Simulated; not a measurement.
Base system: Gd in the hcp (Mg type) structure (space group P6_3/mmc, No. 194; a = 3.6554 Å, c = 5.8485 Å; ferromagnetic; relaxed with 0.1 eV smearing). Axes: x lies along a and z along c of the hexagonal cell.

Calculations: PBE, no spin-orbit coupling.

Strains are applied to the cell and any free atomic positions relax.

One change was made to it. Results:

```json
[
 {"quantity": "energy relative to the base (free energy F)", "base": "0 meV/atom", "after": "+6.7 meV/atom"},
 {"quantity": "pressure (mean of the normal stresses, compression positive)", "base": "0.0 GPa", "after": "-0.9 GPa"},
 {"quantity": "shortest interatomic distance", "base": "3.606 Å", "after": "3.655 Å"},
 {"quantity": "magnetic state", "base": "ferromagnetic", "after": "ferromagnetic"}
]
```

Problem. Which of these changes matches the shifts?
A) uniaxial strain ε_zz = +3.15 %
B) isotropic strain +0.34 %
C) uniaxial strain ε_xx = −4.58 %
D) tensor shear ε_yz = +2.39 %
E) uniaxial strain ε_xx = +0.91 %

Solution. A, uniaxial strain ε_zz = +3.15 %. For comparison, the energy relative to the base in the other runs: tensor shear ε_yz = +2.39 % gives +5.1 meV/atom; uniaxial strain ε_xx = +0.91 % gives +0.5 meV/atom; uniaxial strain ε_xx = −4.58 % gives +15 meV/atom; isotropic strain +0.34 % gives +0.3 meV/atom.

The magnetic state is the one reached from the starting moments; the real material's order can differ, and small cells can't hold many antiferromagnetic ones. The state of the 4f shell was not checked for lower solutions. Stability against distortions was not tested.
